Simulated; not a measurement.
Subject: the energy change on adding Sn to slab B from Sn (white tin). Reaction: cell B + Sn (white tin) → cell A. A negative value means that the right-hand side lies lower.

Cell A: a slab of Zr (hcp, P6₃/mmc) cut along (0001), 37 atoms, hexagonal cell of 9.69 Å (81.3 Å²), symmetry P3m1 within 0.02 Å, 9.8 Å thick under 16 Å of vacuum, in-plane vectors held at the crystal's; planes from bottom to top: Zr9 × 4 | Sn, its two faces unlike (dipole correction applied); added, foreign or displaced atoms, above the top plane: Sn bound to 3 Zr at 2.98 Å; against B it holds Sn more, on a cell with nine atoms a plane; spin state with PBE: run without spin, k-point mesh 5×5×1.
```
SnZr36
1.0
    9.69183     0.00000     0.00000
    4.84591     8.39337     0.00000
    0.00000     0.00000    26.10779
Zr Sn
36 1
Cartesian
  9.70556   1.85726   8.06942
  3.21687   1.85726   8.06942
  6.46122   1.84389   8.08180
 11.30713   4.66369   8.11914
  4.82746   4.67364   8.08180
  8.09497   4.67364   8.08180
 12.92182   7.46042   8.11914
  6.46122   7.47664   8.06942
  9.69244   7.46042   8.11914
 -0.00491  -0.00284  10.53527
  3.23552  -0.00284  10.53527
  6.46122  -0.00639  10.57151
  1.61530   2.80346  10.53527
  4.84439   2.79691  10.48929
  8.07804   2.79691  10.48929
  3.22508   5.59877  10.57151
  6.46122   5.59733  10.48929
  9.69736   5.59877  10.57151
  9.72164   1.84798  13.15392
  3.20080   1.84798  13.15392
  6.46122   1.84207  13.17973
 11.30713   4.65389  13.31983
  4.82589   4.67454  13.17973
  8.09655   4.67454  13.17973
 12.93031   7.46532  13.31983
  6.46122   7.49519  13.15392
  9.68395   7.46532  13.31983
  0.03887   0.02244  15.69756
  3.19174   0.02244  15.69756
  6.46122   0.04779  15.76994
  1.61530   2.75290  15.69756
  4.81119   2.77774  15.58292
  8.11124   2.77774  15.58292
  3.27199   5.57169  15.76994
  6.46122   5.63567  15.58292
  9.65044   5.57169  15.76994
  6.46122   3.73039  17.87022
```

Cell B: a slab of Zr (hcp, P6₃/mmc) cut along (0001), 36 atoms, hexagonal cell of 9.69 Å (81.3 Å²), symmetry P-3m1 within 0.02 Å, 7.6 Å thick under 16 Å of vacuum, in-plane vectors held at the crystal's; planes from bottom to top: Zr9 × 4; all atoms within 0.5 Å of the crystal's sites, so no reconstruction; spin state with PBE: run without spin, k-point mesh 5×5×1.
```
CELL_PARAMETERS angstrom
      9.69183     0.00000     0.00000
      4.84591     8.39337     0.00000
      0.00000     0.00000    23.74852
ATOMIC_POSITIONS crystal
  Zr 0.88889 0.22222 0.34062
  Zr 0.22222 0.22222 0.34062
  Zr 0.55556 0.22222 0.34062
  Zr 0.88889 0.55556 0.34062
  Zr 0.22222 0.55556 0.34062
  Zr 0.55556 0.55556 0.34062
  Zr 0.88889 0.88889 0.34062
  Zr 0.22222 0.88889 0.34062
  Zr 0.55556 0.88889 0.34062
  Zr 0.00000 0.00000 0.44336
  Zr 0.33333 0.00000 0.44336
  Zr 0.66667 0.00000 0.44336
  Zr 0.00000 0.33333 0.44336
  Zr 0.33333 0.33333 0.44336
  Zr 0.66667 0.33333 0.44336
  Zr 0.00000 0.66667 0.44336
  Zr 0.33333 0.66667 0.44336
  Zr 0.66667 0.66667 0.44336
  Zr 0.88889 0.22222 0.55664
  Zr 0.22222 0.22222 0.55664
  Zr 0.55556 0.22222 0.55664
  Zr 0.88889 0.55556 0.55664
  Zr 0.22222 0.55556 0.55664
  Zr 0.55556 0.55556 0.55664
  Zr 0.88889 0.88889 0.55664
  Zr 0.22222 0.88889 0.55664
  Zr 0.55556 0.88889 0.55664
  Zr 0.00000 0.00000 0.65938
  Zr 0.33333 0.00000 0.65938
  Zr 0.66667 0.00000 0.65938
  Zr 0.00000 0.33333 0.65938
  Zr 0.33333 0.33333 0.65938
  Zr 0.66667 0.33333 0.65938
  Zr 0.00000 0.66667 0.65938
  Zr 0.33333 0.66667 0.65938
  Zr 0.66667 0.66667 0.65938
```

Reference: Sn (white tin, I4₁/amd), 2 atoms in the cell, k-point mesh 22×22×22 on the run's own vectors. Conventional cell: a = b = 5.946 Å, c = 3.217 Å, α = β = γ = 90.00°.

Computed with an electronic-structure code (plane waves, PAW), the program's default PAW set, cutoff 420 eV, 500 eV for r2SCAN. The structures are at rest with PBE, within the held lattices; other levels are single points on them. Neutral cells; Fermi-Dirac smearing of at most 0.10 eV in the solids, energies taken to zero width. The lattices are those relaxed with PBE, so at other levels the solids can be strained, which adds to the spread. Larger cells are relaxed from a start prepared with the learned potential CHGNet, on a coarser mesh till forces fall under 0.03 eV/Å, which some starts already meet. A dispersion term (D3(BJ), or D4 for r2SCAN) was computed beside these levels and is taken off wherever the name lacks it. The PAW files were made for PBE and serve at the other functionals too. Space groups of crystals are read within 0.01 Å. Static lattices, no vibrational contributions. Cells are local rest points, mostly with their start's symmetry. The runs are scalar-relativistic, without spin-orbit coupling. Values are for these cell sizes. Cell A has symmetry P3m1 within 0.02 Å and got no random move, so less symmetric positions, which may lie lower, weren't tried.

Problem. Give the value at the level r2SCAN.

Solution. -0.90 eV, for cell B + Sn (white tin) → cell A.

Problem. List the value at the remaining levels and say how far they part.

Solution. 
| Functional | value (eV) | less r2SCAN |
|---|---|---|
| PBE | -0.75 | 0.15 |

The levels shown span 0.15 eV, from r2SCAN (-0.90) to PBE (-0.75).

The program is a quantum-chemistry and plane-wave code.
